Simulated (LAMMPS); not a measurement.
Symmetric tilt boundaries about [001] in Si (diamond structure) at 0 K, each the lowest of many starting structures.

All values are model results, not measurements: classical force field (static), pair style tersoff, file SiC_1994.tersoff (LAMMPS).

```csv
rotation (°),energy,Σ,excess volume,plane
22.6,0.979 J/m²,13,0.11 Å,(510)
28.1,0.875 J/m²,17,0.07 Å,(410)
36.9,0.654 J/m²,5,0.12 Å,(310)
53.1,0.661 J/m²,5,0.06 Å,(210)
67.4,0.949 J/m²,13,0.14 Å,(320)
73.7,0.852 J/m²,25,0.10 Å,(430)
```

Caution: for some boundaries under three starts reached the lowest energy, so a lower structure may have been missed.
